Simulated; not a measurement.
**A constructed model of the (110) surface of bcc W, a layer of Pt in place of the third plane (bottom of the slab: a bare face, its two planes held)**

All values below come from PBE (plane waves to 420 eV, PAW).

Slab: 6 atoms, 10.9 Å thick at the start with caps and adatoms (thin: gaps and levels are the slab's own); k 14x14x1, smearing 0.1 eV, dipole-corrected; 2 atoms held, the rest relaxed; symmetry of the start imposed; no spin, no spin-orbit, no U. In PBE it is, or lies within 0.01 eV a 1x1 cell of, the lowest of the 2 structures of its composition computed so far; other placements of the Pt and larger cells were not tried.

* **work function of the top face**: 4.74 eV
* **energy released by relaxation**: 0.23 eV a cell, from a guessed start with the Pt plane closer to its neighbours than the planes of bulk W are to each other (not from the ideal bulk cut; the figure depends on this start)
* **cost**: around 2.5 core-minutes (rough)
